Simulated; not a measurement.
RbBr (Pm-3m): band-edge transport data

Input:

```
CELL_PARAMETERS angstrom
      4.07295     0.00000     0.00000
      0.00000     4.07295     0.00000
      0.00000     0.00000     4.07295
ATOMIC_POSITIONS crystal
  Rb 0.00000 0.00000 0.00000
  Br 0.50000 0.50000 0.50000
```

The numbers are results of PBEsol with spin-orbit coupling, rigid bands (plane waves, PAW), not measurements. Condition of this run: spin-orbit coupling switched on. Geometry: cell and atoms relaxed with PBEsol.

| Property | Value |
|---|---|
| band gap | 4.00 eV |
| electron conductivity mass (300 K, dilute) | 0.31 mₑ |
| hole conductivity mass (300 K, dilute) | 1.54 mₑ |
| effective density of states N_c (300 K) | 4.3e18 cm⁻³ |
| effective density of states N_v (300 K) | 3.4e20 cm⁻³ |
| density-of-states mass, electrons | 0.31 mₑ |
| density-of-states mass, holes | 5.7 mₑ |
| Seebeck coefficient, n-type 1e19 cm⁻³, 300 K | -159 μV/K |
| best n-type power factor at 300 K for τ = 10 fs (best axis; densities from 1e16 to 1e21 cm⁻³ tried, whether or not they can be reached) | 2.2 μW/(cm·K²) at 1e19 cm⁻³ |
| Seebeck coefficient, p-type 1e19 cm⁻³, 300 K | 538 μV/K |

Rigid bands; masses and Seebeck coefficients take one relaxation time τ for all states and one kind of carrier; polarons and phonon drag are left out.

Computed structure with no diffraction record at hand here (it may be known, metastable or hypothetical): RbBr (Pm-3m).
